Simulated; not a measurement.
# Variants of one calculation on the (100) slab of Zr (cut from a parent of space group no. 194; 12 atoms in the cell)

```
CELL_PARAMETERS angstrom
      3.18723     0.00000     0.00000
      0.00000    10.25493     0.00000
      0.00000     0.00000    21.43500
ATOMIC_POSITIONS crystal
  Zr 0.74537 0.00000 0.41329
  Zr 0.74537 0.50000 0.41329
  Zr 0.74537 0.25000 0.32657
  Zr 0.24537 0.75000 0.36993
  Zr 0.24537 0.00000 0.54336
  Zr 0.24537 0.50000 0.54336
  Zr 0.24537 0.25000 0.45664
  Zr 0.74537 0.75000 0.50000
  Zr 0.74537 0.00000 0.67343
  Zr 0.74537 0.50000 0.67343
  Zr 0.74537 0.25000 0.58671
  Zr 0.24537 0.75000 0.63007
```

Base run A: PBE, PAW files, self-consistent single point.

Its settings: basis.ecutwfc = 30.9 Ry; kpoints.mp_grid.grid = 10 4 1; hamiltonian.xc = pbe; hamiltonian.pseudopotentials = {kind: paw} (the program's default PAW files); scf.occupations.method = fermi_dirac; scf.occupations.width = 0.0073 Ry; efield.axis = 3; efield.dipole_correction = true.

The starting cell was generated: these elements placed on a structure prototype, without a prior relaxation; it need not be a known phase or ordering of this composition. The slab is cut from that crystal, and its faces are unrelaxed. Its lattice was rescaled in the plane by a random factor within 2.5 % of one. In the base run, forces exceed 1 eV/Å.

ΔF is the free energy per atom less that of run A. 

Run A gave: largest force (eV/Å) 1.098; k-points 18; valence electrons 144.

Runs:
- B: 1 x 2 x 1 supercell, mesh divided to match; kpoints.mp_grid.grid: 10 4 1 → 10 2 1
- C: scf.occupations.width: 0.0073 Ry → 0.0007 Ry
- D: scf.occupations.method: fermi_dirac → methfessel_paxton
- E: kpoints.mp_grid.grid: 10 4 1 → 8 3 1
- F: crystal.symmetry.detect: default → false
- G: scf.mixing.preconditioner: default (the program chose LDOS) → kerker; scf.mixing.q_tf: default → 0.2
- H: scf.mixing.algorithm: default (the program chose MSR1) → broyden; scf.mixing.beta: default → 0.1
- I: crystal.periodic: default → 1 1 0

**Question.** What does run D change against A?

**Answer.** The free energy goes up by 28.5 meV/atom and the largest force goes from 1.098 to 1.111 eV/Å.

**Question.** What does run C change against A?

**Answer.** The free energy goes up by 28.1 meV/atom and the largest force goes from 1.098 to 1.114 eV/Å.

```json
[
 {"run": "A", "ΔF (meV/atom)": "0.00", "largest force (eV/Å)": "1.098", "k-points": "18", "valence electrons": "144"},
 {"run": "B", "ΔF (meV/atom)": "0.00", "largest force (eV/Å)": "1.098", "k-points": "12", "valence electrons": "288"},
 {"run": "C", "ΔF (meV/atom)": "28.1", "largest force (eV/Å)": "1.114", "k-points": "18", "valence electrons": "144"},
 {"run": "D", "ΔF (meV/atom)": "28.5", "largest force (eV/Å)": "1.111", "k-points": "18", "valence electrons": "144"},
 {"run": "E", "ΔF (meV/atom)": "-0.64", "largest force (eV/Å)": "1.092", "k-points": "10", "valence electrons": "144"},
 {"run": "F", "ΔF (meV/atom)": "0.00", "largest force (eV/Å)": "1.098", "k-points": "22", "valence electrons": "144"},
 {"run": "G", "ΔF (meV/atom)": "0.00", "largest force (eV/Å)": "1.098", "k-points": "18", "valence electrons": "144"},
 {"run": "H", "ΔF (meV/atom)": "0.00", "largest force (eV/Å)": "1.098", "k-points": "18", "valence electrons": "144"},
 {"run": "I", "ΔF (meV/atom)": "0.00", "largest force (eV/Å)": "1.098", "k-points": "18", "valence electrons": "144"}
]
```

Keys are those of the program.
